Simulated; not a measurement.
Consider a 40-atom cell of (Sr,Ba)TiO3 started in the perovskite structure, site fractions Sr 0.125, Ba 0.875, short-range order -0.14 in the first shell of the mixed sites (0 is random, a negative value favours unlike neighbours), space group P1 at the end. Its start:

```yaml
crystal:
  lattice:
    - [8.10097, 0.01338, -0.00212]
    - [0.01358, 8.22078, 0.00122]
    - [-0.00211, 0.00122, 8.01533]
  atoms:
    - { symbol: Sr, position: [0.99250, 0.98450, 0.99843] }
    - { symbol: Ba, position: [0.99534, 0.99245, 0.49929] }
    - { symbol: Ba, position: [0.99601, 0.49271, 0.99909] }
    - { symbol: Ba, position: [0.99616, 0.49311, 0.49911] }
    - { symbol: Ba, position: [0.49505, 0.99241, 0.99869] }
    - { symbol: Ba, position: [0.49502, 0.99327, 0.49903] }
    - { symbol: Ba, position: [0.49638, 0.49297, 0.99906] }
    - { symbol: Ba, position: [0.49614, 0.49179, 0.49880] }
    - { symbol: Ti, position: [0.23691, 0.23494, 0.24958] }
    - { symbol: Ti, position: [0.23557, 0.23497, 0.75343] }
    - { symbol: Ti, position: [0.23633, 0.73856, 0.24337] }
    - { symbol: Ti, position: [0.25591, 0.73756, 0.74527] }
    - { symbol: Ti, position: [0.74109, 0.23451, 0.24342] }
    - { symbol: Ti, position: [0.73932, 0.23493, 0.74666] }
    - { symbol: Ti, position: [0.73839, 0.73786, 0.25315] }
    - { symbol: Ti, position: [0.75778, 0.73860, 0.75476] }
    - { symbol: O, position: [0.25236, 0.25588, 0.99888] }
    - { symbol: O, position: [0.25167, 0.25397, 0.49834] }
    - { symbol: O, position: [0.24461, 0.75971, 0.00141] }
    - { symbol: O, position: [0.24690, 0.75738, 0.50183] }
    - { symbol: O, position: [0.75587, 0.25425, 0.00090] }
    - { symbol: O, position: [0.75461, 0.25375, 0.50182] }
    - { symbol: O, position: [0.75150, 0.76010, 0.99719] }
    - { symbol: O, position: [0.74913, 0.75773, 0.49684] }
    - { symbol: O, position: [0.24780, 0.01127, 0.24646] }
    - { symbol: O, position: [0.24383, 0.01140, 0.75408] }
    - { symbol: O, position: [0.24963, 0.51395, 0.24847] }
    - { symbol: O, position: [0.24900, 0.51314, 0.74986] }
    - { symbol: O, position: [0.75592, 0.01089, 0.24413] }
    - { symbol: O, position: [0.75194, 0.01108, 0.75283] }
    - { symbol: O, position: [0.75213, 0.51350, 0.24901] }
    - { symbol: O, position: [0.75077, 0.51396, 0.75039] }
    - { symbol: O, position: [0.00644, 0.25317, 0.24717] }
    - { symbol: O, position: [0.00537, 0.25369, 0.75244] }
    - { symbol: O, position: [0.00386, 0.75875, 0.24576] }
    - { symbol: O, position: [0.99340, 0.75871, 0.75299] }
    - { symbol: O, position: [0.50887, 0.25278, 0.24858] }
    - { symbol: O, position: [0.50731, 0.25320, 0.75022] }
    - { symbol: O, position: [0.50500, 0.75604, 0.24842] }
    - { symbol: O, position: [0.49269, 0.75595, 0.75016] }
```

Level of theory: PBE (plane waves to 420 eV, PAW). Spin–orbit coupling is left out; the runs are not spin-polarised; PBE gaps are too small against experiment. Its k-point mesh 3×3×3, Fermi–Dirac width 0.01 eV.

Q: Predict the alloy's volume, bond lengths and gap.

A: volume per atom: 13.23 Å³
Ba–O bonds: 2.867 Å on average, from 2.775 to 3.015 (84)
Ba–Ti bonds: 3.507 Å on average, from 3.393 to 3.623 (56)
O–Ti bonds: 2.029 Å on average, from 1.830 to 2.320 (48)
O–Sr bonds: 2.834 Å on average, from 2.698 to 3.074 (12)
PBE gap over the mesh and listed points off it: 2.11 eV
